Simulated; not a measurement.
## The (111) surface of NbP in its 1x1 cell (in the ideal cut, the top face has P outermost with Nb 0.19 Å beneath it, and the bottom face has Nb outermost with P 0.19 Å further in)

The numbers are results of PBE (plane waves to 420 eV, PAW), not measurements.

Set-up: 40 atoms, Nb20P20, 11.2 Å thick at the start; mesh 8x4x1; 0.1 eV smearing; dipole correction on; all atoms relaxed; no symmetry held; no spin, no spin-orbit, no U.

| Quantity | Result |
|---|---|
| work function of the top face | 4.21 eV |
| energy released by relaxation (whole cell, both faces) | 1.26 eV |
| cost | about 70 core-minutes (a rough figure) |
